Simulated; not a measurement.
```xyz
8
Lattice="3.0078 0.0000 0.0000 0.0000 3.0078 0.0000 0.0000 0.0000 8.6483" Properties=species:S:1:pos:R:3 pbc="T T T"
Mg     0.0000     0.0000     0.0206
O      1.5039     1.5039     0.0437
Mg     1.5039     1.5039     2.1621
O      0.0000     0.0000     2.1621
Mg     0.0000     0.0000     4.3036
O      1.5039     1.5039     4.2805
Ti     1.5039     1.5039     6.4862
N      0.0000     0.0000     6.4862
```

Calculation: PBE (plane waves to 420 eV, PAW). No spin–orbit coupling; the runs are not spin-polarised. Its k-point mesh 12×12×5, Fermi–Dirac width 0.05 eV.

### Question
This cell holds two materials in layers. Name them.

### Answer
A (001) superlattice of 3 layers of MgO and 1 of TiN (both in the rock salt type), in-plane lattice that of MgO; the cell holds Mg3O3Ti1N1.
